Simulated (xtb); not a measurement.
xtb 6.7.1, GFN1-xTB: W(NMe)(NtBu)(SH)(OSiH3) (C[N]=[W]([SH])(=[N]C(C)(C)C)[O][SiH3]), 27 atoms. The geometry is a generated start, not checked to be a minimum at this level.

```json
{
  "method": "GFN1-xTB",
  "--acc": "1 (default)",
  "--etemp (K)": "300 (default)",
  "detailed input (--input)": "none: ANC optimiser, Lindh (1995) Hessian, microcycle=20, maxdispl=1.0, hlow=0.01 (default)",
  "basis_functions": "94",
  "valence_electrons": "68"
}
```

```xyz
27

W     -1.0979     1.1023    -0.1421
N     -2.2229    -0.2010     0.3311
C     -2.8665    -1.4131     0.7001
H     -2.4111    -2.2659     0.1755
H     -2.7791    -1.5898     1.7821
H     -3.9344    -1.3928     0.4443
N      0.6296     0.7125     0.1016
C      1.5768    -0.1986     0.6310
C      2.9997     0.0826     0.1229
C      1.5186    -0.0763     2.1680
C      1.1292    -1.6126     0.2053
H      3.7089    -0.6003     0.5846
H      3.0357    -0.0408    -0.9580
H      3.2837     1.1052     0.3648
H      2.0864    -0.8705     2.6443
H      1.9205     0.8866     2.4772
H      0.4678    -0.1288     2.4762
H      1.8481    -2.3637     0.5224
H      0.1559    -1.8192     0.6541
H      1.0260    -1.6445    -0.8795
S     -1.4726     2.8230     1.5026
H     -2.7885     2.6098     1.6401
O     -1.3385     1.6634    -1.9904
Si    -1.1536     1.3666    -3.5576
H     -2.0933     0.2944    -3.9372
H      0.2413     0.9515    -3.8063
H     -1.4698     2.6200    -4.2570
```

Charge 0 and multiplicity 1 are set for this test and not shown to be the ground state.

The structure is relaxed from this start with --opt LEVEL for the levels crude, sloppy, loose, lax, normal, tight, vtight, extreme, once each. Up to the end of the extreme run atoms move by at most 1.1 Å along an axis.

### Question
Choose the cheapest level whose final energy lies within 1 meV of that of extreme.

### Answer
vtight: 127 cycles against 149, ending 0.085 meV above.

| level | cycles | energy above the extreme run (meV) | gradient norm (eV/Å) |
|---|---|---|---|
| crude | 9 | 28 | 0.40 |
| sloppy | 13 | 12 | 0.18 |
| loose | 16 | 7.4 | 0.13 |
| lax | 18 | 6.3 | 0.087 |
| normal | 22 | 5.3 | 0.042 |
| tight | 36 | 4.4 | 0.0071 |
| vtight | 127 | 0.085 | 0.0036 |
| extreme | 149 | — | 0.0020 |
